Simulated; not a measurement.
**2 layers of PtSe2, started at parallel, no shift (PtSe2 octahedral (1T); facing atoms over hollows or bridges)**

Levels used, each named beside its values: PBE+D3(BJ) (plane waves to 420 eV, PAW); PBE (plane waves to 420 eV, PAW); r2SCAN (plane waves to 500 eV, PAW); PBE+D3(BJ) with spin-orbit coupling (plane waves to 420 eV, PAW); HSE06 (plane waves to 420 eV, PAW). Geometries and values that name no level are of the first. Values not marked SOC have no spin–orbit coupling; PBE gaps are too small against experiment. Its k-point mesh 9×9×1, Fermi–Dirac width 0.01 eV. HSE06 ran on meshes of its own (9×9×1); its edges and gaps are taken over the mesh and over extra points off it, mostly where PBE has its edges. A dipole correction is on.

The gap between facing atomic planes is 2.41 Å, the step of the vacuum level across the stack (top less bottom) is 0.00 eV and the interaction energy of the frozen layers comes out as -35.9 meV/Å². The interaction energy without the D3 term at this geometry comes out as +8.5 meV/Å². The interaction energy at r2SCAN, without a dispersion term, at this geometry is +2.4 meV/Å². The r2SCAN gap over the mesh and listed points off it comes out as 0.53 eV. The spacing and interaction energy when relaxed at plain PBE (a flat surface, so the spacing is loose) comes out as 4.0 Å and -0.8 meV/Å². At the PBE+D3(BJ) geometry printed below (facing planes 2.41 Å apart), the PBE gap over the mesh and listed points off it is 0.37 eV, indirect (lowest direct gap 0.81 eV) and the valence and conduction edges under the vacuum level of the lower face is 4.80 and 4.43 eV. The HSE06 gap at the same geometry is 0.81 eV and the PBE+SOC gap at the same geometry comes out as 0.38 eV.

```
CELL_PARAMETERS angstrom
      3.70673     0.00000     0.00000
     -1.85337     3.21013     0.00000
      0.00000     0.00000    26.34000
ATOMIC_POSITIONS crystal
  Se 0.66667 0.33333 0.35399
  Pt 0.00000 0.00000 0.40473
  Se 0.33333 0.66667 0.45424
  Se 0.66667 0.33333 0.54576
  Pt 0.00000 0.00000 0.59527
  Se 0.33333 0.66667 0.64601
```
